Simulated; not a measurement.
Start of a relaxation of GaN/Al0.125Ga0.875N wurtzite (0001) superlattice on GaN (the alloy is one fixed pattern in a 16-atom cell, repeated, and so ordered):

```xyz
96
Lattice="6.4363 0.0000 0.0000 -3.2181 5.5740 0.0000 0.0000 0.0000 31.3413" Properties=species:S:1:pos:R:3 pbc="T T T"
Ga     0.0000     1.8580     0.0000
Ga    -1.6091     4.6450     0.0000
Ga     3.2181     1.8580     0.0000
Ga     1.6091     4.6450     0.0000
N      0.0000     1.8580     1.9716
N     -1.6091     4.6450     1.9716
N      3.2181     1.8580     1.9716
N      1.6091     4.6450     1.9716
Ga     1.6091     0.9290     2.6218
Ga     0.0000     3.7160     2.6218
Ga     4.8272     0.9290     2.6218
Ga     3.2181     3.7160     2.6218
N      1.6091     0.9290     4.5935
N      0.0000     3.7160     4.5935
N      4.8272     0.9290     4.5935
N      3.2181     3.7160     4.5935
Ga     0.0000     1.8580     5.2437
Ga    -1.6091     4.6450     5.2437
Ga     3.2181     1.8580     5.2437
Ga     1.6091     4.6450     5.2437
N      0.0000     1.8580     7.2153
N     -1.6091     4.6450     7.2153
N      3.2181     1.8580     7.2153
N      1.6091     4.6450     7.2153
Ga     1.6091     0.9290     7.8656
Ga     0.0000     3.7160     7.8656
Ga     4.8272     0.9290     7.8656
Ga     3.2181     3.7160     7.8656
N      1.6091     0.9290     9.8372
N      0.0000     3.7160     9.8372
N      4.8272     0.9290     9.8372
N      3.2181     3.7160     9.8372
Ga     0.0000     1.8580    10.4874
Ga    -1.6091     4.6450    10.4874
Ga     3.2181     1.8580    10.4874
Ga     1.6091     4.6450    10.4874
N      0.0000     1.8580    12.4590
N     -1.6091     4.6450    12.4590
N      3.2181     1.8580    12.4590
N      1.6091     4.6450    12.4590
Ga     1.6091     0.9290    13.1093
Ga     0.0000     3.7160    13.1093
Ga     4.8272     0.9290    13.1093
Ga     3.2181     3.7160    13.1093
N      1.6091     0.9290    15.0809
N      0.0000     3.7160    15.0809
N      4.8272     0.9290    15.0809
N      3.2181     3.7160    15.0809
Ga     0.0000     1.8580    15.7311
Al    -1.6091     4.6450    15.7311
Ga     3.2181     1.8580    15.7311
Ga     1.6091     4.6450    15.7311
N      0.0000     1.8580    17.6876
N     -1.6091     4.6450    17.6876
N      3.2181     1.8580    17.6876
N      1.6091     4.6450    17.6876
Ga     1.6091     0.9290    18.3328
Ga     0.0000     3.7160    18.3328
Ga     4.8272     0.9290    18.3328
Ga     3.2181     3.7160    18.3328
N      1.6091     0.9290    20.2893
N      0.0000     3.7160    20.2893
N      4.8272     0.9290    20.2893
N      3.2181     3.7160    20.2893
Ga     0.0000     1.8580    20.9345
Al    -1.6091     4.6450    20.9345
Ga     3.2181     1.8580    20.9345
Ga     1.6091     4.6450    20.9345
N      0.0000     1.8580    22.8910
N     -1.6091     4.6450    22.8910
N      3.2181     1.8580    22.8910
N      1.6091     4.6450    22.8910
Ga     1.6091     0.9290    23.5362
Ga     0.0000     3.7160    23.5362
Ga     4.8272     0.9290    23.5362
Ga     3.2181     3.7160    23.5362
N      1.6091     0.9290    25.4927
N      0.0000     3.7160    25.4927
N      4.8272     0.9290    25.4927
N      3.2181     3.7160    25.4927
Ga     0.0000     1.8580    26.1379
Al    -1.6091     4.6450    26.1379
Ga     3.2181     1.8580    26.1379
Ga     1.6091     4.6450    26.1379
N      0.0000     1.8580    28.0943
N     -1.6091     4.6450    28.0943
N      3.2181     1.8580    28.0943
N      1.6091     4.6450    28.0943
Ga     1.6091     0.9290    28.7396
Ga     0.0000     3.7160    28.7396
Ga     4.8272     0.9290    28.7396
Ga     3.2181     3.7160    28.7396
N      1.6091     0.9290    30.6960
N      0.0000     3.7160    30.6960
N      4.8272     0.9290    30.6960
N      3.2181     3.7160    30.6960
```

Method: PBE (plane waves to 420 eV, PAW). Scalar-relativistic, without spin–orbit coupling. Its k-point mesh 4×4×1, Fermi–Dirac width 0.01 eV.

Held fixed: cell quantities a, b, angles; free forces relaxed under 0.025 eV/Å.

**Question.** What does it relax into, and how much energy is released?

**Answer.** The energy falls by 0.300 eV, and the end has space group P3m1, which the start had and the run cannot lower.

```xyz
96
Lattice="6.4363 0.0000 0.0000 -3.2181 5.5740 0.0000 0.0000 0.0000 31.3558" Properties=species:S:1:pos:R:3 pbc="T T T"
Ga     0.0009     1.8585     0.0094
Ga    -1.6091     4.6450     0.0140
Ga     3.2173     1.8585     0.0094
Ga     1.6091     4.6440     0.0094
N      0.0004     1.8582     1.9866
N     -1.6091     4.6450     1.9885
N      3.2177     1.8582     1.9866
N      1.6091     4.6445     1.9866
Ga     1.6091     0.9294     2.6321
Ga     0.0003     3.7158     2.6321
Ga     4.8272     0.9290     2.6306
Ga     3.2178     3.7158     2.6321
N      1.6091     0.9292     4.6085
N      0.0002     3.7159     4.6085
N      4.8272     0.9290     4.6075
N      3.2179     3.7159     4.6085
Ga    -0.0003     1.8578     5.2528
Ga    -1.6091     4.6450     5.2524
Ga     3.2184     1.8578     5.2528
Ga     1.6091     4.6453     5.2528
N     -0.0004     1.8578     7.2293
N     -1.6091     4.6450     7.2293
N      3.2185     1.8578     7.2293
N      1.6091     4.6454     7.2293
Ga     1.6091     0.9294     7.8734
Ga     0.0003     3.7158     7.8734
Ga     4.8272     0.9290     7.8757
Ga     3.2178     3.7158     7.8734
N      1.6091     0.9297     9.8497
N      0.0006     3.7157     9.8497
N      4.8272     0.9290     9.8532
N      3.2176     3.7157     9.8497
Ga     0.0009     1.8585    10.4964
Ga    -1.6091     4.6450    10.4919
Ga     3.2172     1.8585    10.4964
Ga     1.6091     4.6439    10.4964
N      0.0022     1.8592    12.4743
N     -1.6091     4.6450    12.4646
N      3.2160     1.8592    12.4743
N      1.6091     4.6425    12.4743
Ga     1.6091     0.9255    13.1191
Ga    -0.0030     3.7177    13.1191
Ga     4.8272     0.9290    13.1111
Ga     3.2211     3.7177    13.1191
N      1.6091     0.8883    15.0988
N     -0.0353     3.7363    15.0988
N      4.8272     0.9290    15.0826
N      3.2534     3.7363    15.0988
Ga     0.0020     1.8592    15.7207
Al    -1.6091     4.6450    15.7141
Ga     3.2161     1.8592    15.7207
Ga     1.6091     4.6427    15.7207
N      0.0022     1.8593    17.6952
N     -1.6091     4.6450    17.6283
N      3.2159     1.8593    17.6952
N      1.6091     4.6425    17.6952
Ga     1.6091     0.9176    18.3255
Ga    -0.0099     3.7217    18.3255
Ga     4.8272     0.9290    18.3283
Ga     3.2280     3.7217    18.3255
N      1.6091     0.8854    20.3061
N     -0.0378     3.7378    20.3061
N      4.8272     0.9290    20.2976
N      3.2559     3.7378    20.3061
Ga     0.0030     1.8597    20.9294
Al    -1.6091     4.6450    20.9270
Ga     3.2151     1.8597    20.9294
Ga     1.6091     4.6415    20.9294
N      0.0031     1.8598    22.9044
N     -1.6091     4.6450    22.8393
N      3.2151     1.8598    22.9044
N      1.6091     4.6415    22.9044
Ga     1.6091     0.9176    23.5363
Ga    -0.0099     3.7217    23.5363
Ga     4.8272     0.9290    23.5351
Ga     3.2280     3.7217    23.5363
N      1.6091     0.8849    25.5169
N     -0.0381     3.7380    25.5169
N      4.8272     0.9290    25.5037
N      3.2563     3.7380    25.5169
Ga     0.0017     1.8590    26.1379
Al    -1.6091     4.6450    26.1396
Ga     3.2164     1.8590    26.1379
Ga     1.6091     4.6430    26.1379
N      0.0004     1.8582    28.1114
N     -1.6091     4.6450    28.0553
N      3.2177     1.8582    28.1114
N      1.6091     4.6445    28.1114
Ga     1.6091     0.9215    28.7427
Ga    -0.0065     3.7197    28.7427
Ga     4.8272     0.9290    28.7519
Ga     3.2246     3.7197    28.7427
N      1.6091     0.9263    30.7196
N     -0.0024     3.7174    30.7196
N      4.8272     0.9290    30.7266
N      3.2205     3.7174    30.7196
```
